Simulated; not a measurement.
# A hop of a host Al near interstitial Sc in wurtzite AlN, charge state +3

System: interstitial Sc in wurtzite AlN (charge state +3). The numbers are results of PBE, PAW (plane waves to 420 eV), not measurements.

Cell of 72 host sites held at the relaxed PBE lattice; a 2×2×2 k-point mesh shifted by half a step along c; Fermi-Dirac width 0.01 eV, spin-restricted; finite-size errors left in. No zero-point or tunnelling terms. The charge state is imposed; whether it is stable for some Fermi level was not computed. Sites that were not tried may lie lower.

```csv
Route,Start site over the lowest site run (eV),Hop (Å),Forward barrier (eV),Backward barrier (eV),Neighbours at the start,Neighbours at the saddle,Saddle order
"the atom that moves is a host Al, not the extra one",0.10,0.72,0.05,0.15,"N at 1.79, N at 1.88, N at 1.90, N at 2.05 Å","N at 1.78, N at 1.87, N at 1.91 Å",not checked
```

Paths come from climbing-image nudged elastic band runs. The barrier is for one local rearrangement between two unequal sites, and isn't shown to be that of Sc diffusing through the crystal.  A further band (a concerted move, in which Al travels most, 0.90 Å) gave 0.050 eV forward on its own sampling, 0.15 eV above the lowest site run, but the program raised a warning about an end point of the band, so it is not taken as a result.
